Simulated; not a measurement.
# ZrH2 (I4/mmm, No. 139)

These are PBE (plane waves, PAW) values and carry that method's errors.

Numerical settings: plane-wave cutoff 520 eV, 22×22×22 k mesh, Fermi–Dirac smearing 0.05 eV, scalar-relativistic PAW data made under PBE.

Cell: relaxed at this level.

| Item | Value |
|---|---|
| lattice parameter a | 3.535 Å |
| c axis length | 4.417 Å |
| bulk modulus B0 | 130 GPa |

Note: the relaxation could not lower the start's symmetry, so the cell can be a saddle point above a distorted one; the bulk modulus is −V dP/dV from two relaxed cells at ±2 % in volume.

The computed numbers hold no vibrational or temperature effects.

Cost on a shared machine: very roughly 110 core-seconds.

The program is an electronic-structure code.
